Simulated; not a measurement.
Pressure series in ZrZn2

Base system: ZrZn2 in the cubic Laves (MgCu2 type) structure (space group Fd-3m, No. 227).

```
ZrZn2
1.0
    0.00000     3.63972     3.63972
    3.63972     0.00000     3.63972
    3.63972     3.63972     0.00000
Zr Zn
2 4
Cartesian
  1.81986   1.81986   1.81986
  0.00000   0.00000   0.00000
  2.72979   4.54964   2.72979
  4.54964   4.54964   4.54964
  4.54964   2.72979   2.72979
  2.72979   2.72979   4.54964
```

Cell and atoms are relaxed at each pressure.

All numbers come from PBEsol, no spin-orbit coupling.

```tsv
pressure (GPa)	volume per atom (Å³/atom)
-2	16.360
-1	16.214
0	16.072
0.3	16.033
0.7	15.979
3	?
5	15.460
7.5	15.193
10	14.949
```

Question: Fit the third-order Birch–Murnaghan form P(V) = (3B₀/2)[(V₀/V)^(7/3) − (V₀/V)^(5/3)]·[1 + (3/4)(B₀′ − 4)((V₀/V)^(2/3) − 1)] (squares taken in P) to the rows shown and predict the withheld row.

Answer: Least squares on the printed values gives V₀ = 16.074 Å³/atom, B₀ = 118 GPa, B₀′ = 4.3; this predicts 15.690 Å³/atom, and the run gives 15.690 Å³/atom, in agreement.

Load acts through the strain it causes; cell and atoms are relaxed under it. Whether these cells are dynamically stable was not tested. No other phases were tried under pressure. All final runs are without spin polarisation.
